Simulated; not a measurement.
Start of a relaxation of (Al,La)N alloy cell Al13La3N16 (wurtzite start), prepared with a machine-learned potential:

```
CELL_PARAMETERS angstrom
      6.56753     0.00000     0.00000
     -3.28377     5.64115    -0.02772
      0.00000    -0.04990    10.59355
ATOMIC_POSITIONS crystal
  Al 0.16923 0.33846 0.99045
  La 0.14907 0.29814 0.50759
  Al 0.16525 0.84181 0.98067
  Al 0.16772 0.82907 0.52233
  Al 0.66576 0.33151 0.98961
  Al 0.64876 0.29753 0.49992
  Al 0.67656 0.84181 0.98067
  Al 0.66135 0.82907 0.52233
  Al 0.33208 0.17178 0.22645
  Al 0.33758 0.17139 0.76015
  La 0.36335 0.72670 0.25638
  Al 0.33740 0.67479 0.75836
  Al 0.83970 0.17178 0.22645
  Al 0.83381 0.17139 0.76015
  La 0.83488 0.66976 0.25976
  Al 0.83024 0.66049 0.74411
  N  0.16178 0.32357 0.17812
  N  0.16931 0.33861 0.72619
  N  0.16893 0.87326 0.15343
  N  0.16928 0.84133 0.70413
  N  0.64701 0.29401 0.16847
  N  0.65711 0.31421 0.68969
  N  0.70433 0.87326 0.15343
  N  0.67205 0.84133 0.70413
  N  0.34065 0.11916 0.41690
  N  0.33918 0.17628 0.93593
  N  0.34388 0.68776 0.48383
  N  0.33855 0.67709 0.93942
  N  0.77851 0.11916 0.41690
  N  0.83710 0.17628 0.93593
  N  0.82905 0.65810 0.48871
  N  0.83055 0.66110 0.92741
```

Calculation: PBE (plane waves to 420 eV, PAW). No spin–orbit coupling. Its k-point mesh 4×4×2, Fermi–Dirac width 0.01 eV.

Held fixed: nothing of the cell; free forces relaxed under 0.03 eV/Å.

Task: What does it relax into, and how much energy is released?

Result: The energy falls by 0.182 eV, and the end has space group Cm, which the start had and the run cannot lower.

```
CELL_PARAMETERS angstrom
      6.58881     0.00000     0.00000
     -3.29440     5.62075    -0.09064
      0.00000    -0.16747    10.67679
ATOMIC_POSITIONS crystal
  Al 0.17296 0.34593 0.98911
  La 0.14044 0.28089 0.50433
  Al 0.17135 0.84602 0.97912
  Al 0.15797 0.80996 0.52648
  Al 0.67045 0.34090 0.99256
  Al 0.64262 0.28525 0.49792
  Al 0.67467 0.84602 0.97912
  Al 0.65199 0.80996 0.52648
  Al 0.34210 0.18407 0.22241
  Al 0.33668 0.16952 0.76211
  La 0.37179 0.74358 0.26397
  Al 0.33378 0.66756 0.75470
  Al 0.84197 0.18407 0.22241
  Al 0.83284 0.16952 0.76211
  La 0.85509 0.71018 0.25914
  Al 0.82875 0.65750 0.74517
  N  0.16598 0.33197 0.18197
  N  0.16417 0.32835 0.72423
  N  0.18449 0.88242 0.15026
  N  0.16578 0.83798 0.70499
  N  0.66011 0.32022 0.17346
  N  0.65500 0.30999 0.68848
  N  0.69792 0.88242 0.15026
  N  0.67220 0.83798 0.70499
  N  0.33147 0.09719 0.41232
  N  0.34394 0.18274 0.93809
  N  0.33681 0.67363 0.49010
  N  0.33931 0.67862 0.93538
  N  0.76573 0.09719 0.41232
  N  0.83879 0.18274 0.93809
  N  0.81965 0.63929 0.48735
  N  0.83318 0.66636 0.92856
```
